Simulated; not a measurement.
## Response to strain in TlBiS2

Start from TlBiS₂ (space group R-3m, No. 166).

```yaml
crystal:
  lattice:
    - [2.04267, 1.17933, 7.23198]
    - [-2.04267, 1.17933, 7.23198]
    - [0.00000, -2.35867, 7.23198]
  atoms:
    - { symbol: Tl, position: [0.50000, 0.50000, 0.50000] }
    - { symbol: Bi, position: [0.00000, 0.00000, 0.00000] }
    - { symbol: S, position: [0.26124, 0.26124, 0.26124] }
    - { symbol: S, position: [0.73876, 0.73876, 0.73876] }
```

Strains are applied to the cell and any free atomic positions relax.

Computed with PBEsol, without spin-orbit coupling.

Notes on the quantities. energy relative to the base: free energy F.

```tsv
isotropic strain (%)	energy relative to the base (meV/atom)
-3	35.0
-2.4	?
-1.8	12.1
-1.2	5.3
-0.6	1.3
0	0.0
```

Task: Fit ΔE = Aε² + Bε³ (ε in %) to the rows shown and predict the withheld row.

Result: Least squares on the printed values gives A = 3.52 and B = -0.12 meV/atom (largest residual 0.0 meV/atom); this predicts 22.0 meV/atom, and the run gives 21.9 meV/atom, in agreement.

A case with no gap was solved on a k-mesh chosen for an insulator, which is coarse for it. Stability against distortions was not tested. The final runs are not spin-polarised.
